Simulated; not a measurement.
Adsorption energy and surface dipole of H on the 1x1 (001) (indexed on the two-atom tetragonal cell) surface of TiAl (cut with top plane Al), one in a 2x2 cell, started at the site 'bridge Al-Al (span 2.8 Å)', worked from the runs' numbers; total energies count from the potentials' own zero.

Computed with RPBE, at the PBE geometry (plane waves to 420 eV, PAW).

Model: 21-atom slab, 7.9 Å thick at the start under the adsorbate (thin: gaps and levels are the slab's own), 5x5x1 mesh, Fermi-Dirac 0.1 eV, dipole correction, single point; on the structure that PBE left under its start's symmetry; no spin, no spin-orbit, no U, no dispersion correction. At the end it is bonded to 2 Al. In PBE this state lies 0.08 eV over the lowest of the starts that converged ('top Al').

```csv
quantity,value
slab with the adsorbate,-26535.369 eV
"clean slab, same cell and mesh",-26519.245 eV
"reference, ½ H2(g)",-16.036 eV
area of the cell,31.93 Å²
change of the step from the bottom to the top vacuum level,-0.054 eV
```

Problem. What is the adsorption energy against this reference?

Solution. E(slab + adsorbate) − E(slab) − E(reference) = -0.09 eV, so in this state the adsorbate is more stable than in the reference, at a coverage of 3.13 a nm².
